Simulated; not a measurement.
We consider antifluorite K2Te, described by BLYP (plane waves, PAW).

From the output:

```
Crystal: 3 atoms, lattice volume = 154.653 Å³
Basis set: ecut = 520 eV, 4111 PW (Γ), exchange–correlation on 90×90×90 points (8 copies of the dense FFT grid, shifted against one another)
Bands: 21, of which v1, the nominal top of the filled ones, is band 17 counted from 1 (16 counted from 0)
Symmetry: 48 space group operations
Space group: Fm-3m (ITA 225), of the structure as read, at distance tolerance 5.4e-5 Å
k-points: 29 of 512
Functional: x = b88, c = lyp
SCF iter   1: F=—  HF=-10087.665560 eV  |F-HF|=—  |Δ(HF+E_count)|=         —  Δρ=2.95e-3  dr2=9.71e-3
SCF iter   2: F=—  HF=-10087.662320 eV  |F-HF|=—  |Δ(HF+E_count)|=   3.24e-3  Δρ=1.38e-3  dr2=9.65e-4
  ...
SCF iter   7: F=—  HF=-10087.662087 eV  |F-HF|=—  |Δ(HF+E_count)|=   4.38e-8  Δρ=1.28e-6  dr2=2.47e-9
SCF iter   8: F=-10087.662087 eV  HF=-10087.662087 eV  |F-HF|=2.91e-11  |Δ(HF+E_count)|=   1.10e-9  Δρ=1.90e-7  dr2=6.28e-11
SCF 1 converged in 8 iterations: F = -10087.662087 eV  dr2 = 6.28e-11
SCF converged after 8 iterations
Free energy (F): -10087.662087 eV
Internal energy: -10087.662087 eV  (E = F + TS)
E sigma→0 (E₀):  -10087.662087 eV
Fermi energy:    3.184371 eV
--- Stress (GPa, compression-positive) ---
       -0.605799       0.000000      -0.000000
        0.000000      -0.605799      -0.000000
        0.000000       0.000000      -0.605799
  P = ⅓ Tr σ = -0.6058 GPa (-6.058 kbar)
```

Task: Write an input file that could have produced this run (the log leaves some choices open).

Result: Several could match; the one computed here: 
Input:
```yaml
crystal:
  lattice:
    - [0.0, 4.2603263045, 4.2603263045]
    - [4.2603263045, 0.0, 4.2603263045]
    - [4.2603263045, 4.2603263045, 0.0]
  atoms:
    - { symbol: K, position: [0.25, 0.25, 0.25] }
    - { symbol: K, position: [0.75, 0.75, 0.75] }
    - { symbol: Te, position: [0.0, 0.0, 0.0] }
basis:
  ecutwfc: 520
  ecutrho_ratio: 4
  xc_grid: 2
kpoints:
  mp_grid: { grid: [8, 8, 8] }
hamiltonian:
  xc: blyp
  dispersion: none
  pseudopotentials: { kind: paw }
scf:
  occupations: { method: fermi_dirac, width: 0.01 }
  convergence: { dr2_threshold: 0.0000000003 }
output:
  forces: true
  stress: true
  eigenvalues: true
```

The cell is one volume of an energy–volume scan, off the minimum.

The PAW data were made under PBE.

Note: the cell's volume is over a tenth larger than the published one. Part of this is the scan's own stretch past the BLYP minimum (the pressure is negative), so it isn't BLYP's equilibrium error.
